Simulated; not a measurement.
**SnO₂ (Pa-3, No. 205, 12 atoms in the cell; start mp-697; a measured phase of this formula has another space group): band gap by level of theory**

No measured value is used here.

| level (code) | value (eV) |
|---|---|
| LDA | 0.81 |
| PBEsol | 0.84 |
| PBEsol+SOC | 0.85 (indirect) |
| r²SCAN | 1.52 |
| r²SCAN+SOC | 1.53 (indirect) |
| HSE06+SOC | (withheld) |
| PBE0 | (withheld) |

**Question.** What belongs in the gaps?

**Answer.** 
- HSE06+SOC, value (eV): 2.51 (indirect)
- PBE0, value (eV): 3.21

Computed values are for a static lattice. Spin–orbit coupling is included only where a level's name says +SOC; with heavier elements it mostly lowers gaps and can invert bands.  PBEsol+SOC, r²SCAN+SOC: the gap is read on the k mesh or supercell of the run alone and can be too large. Values are at the PBEsol cell. Cutoffs and k meshes differ between the levels. The program's density-functional and Hartree–Fock values are scalar-relativistic unless marked +SOC, with PAW data made under PBE.

A start named mp-… is a Materials Project structure, which need not be a measured phase.
